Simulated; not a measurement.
Migration barriers: interstitial Li in ferroelectric LiNbO3, charge state +1

Defect: interstitial Li in ferroelectric LiNbO3, charge state +1. Method: PBE, PAW (plane waves to 420 eV).

Settings: 120 host sites, the relaxed PBE lattice, the Γ point alone, smearing 0.01 eV, spin-restricted, no image-charge correction. No zero-point or tunnelling terms. The charge state is imposed; whether it is stable for some Fermi level was not computed. Sites that were not tried may lie lower.

Barriers: single points on a 2×2×2 k-point mesh shifted by half a step along c at the bands' geometries.

```json
[
 {"Route": "several atoms move together, Li the farthest", "Start site over the lowest site run (eV)": "0.00", "Hop (Å)": "3.09", "Forward barrier (eV)": "0.98", "Backward barrier (eV)": "0.98", "Neighbours at the start": "2 O at 2.07, O at 2.11, 2 O at 2.27, O at 2.32 Å", "Neighbours at the saddle": "Li at 2.24; 2 O at 1.83, O at 1.94, O at 2.17 Å", "Saddle order": "not checked", "Forward, on the band's own sampling (eV)": "0.97"}
]
```

Paths come from climbing-image nudged elastic band runs.
